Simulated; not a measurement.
Data:

```xyz
2
Lattice="0.0000 2.8009 2.8009 2.8009 0.0000 2.8009 2.8009 2.8009 0.0000" Properties=species:S:1:pos:R:3 pbc="T T T"
Ge     0.0000     0.0000     0.0000
Ge     1.4004     1.4004     1.4004
```

The numbers are results of PBE, finite-displacement electron-phonon coupling, linearised Boltzmann equation (plane waves, PAW, scalar-relativistic), not measurements. Condition of this run: hydrostatic pressure 6 GPa (the target of the relaxation). Geometry: relaxed with this functional, without spin-orbit coupling, then loaded as said.

Predict the intrinsic electron mobility at 300 K.

4800 cm²/(V·s).

Scattering by harmonic phonons alone: no impurities, screening or carrier-carrier scattering, bands fixed at 0 K. The mobility is not fully converged in the fine mesh: with half the divisions it comes out at 5049 cm²/(V·s). The mesh was bound by memory.
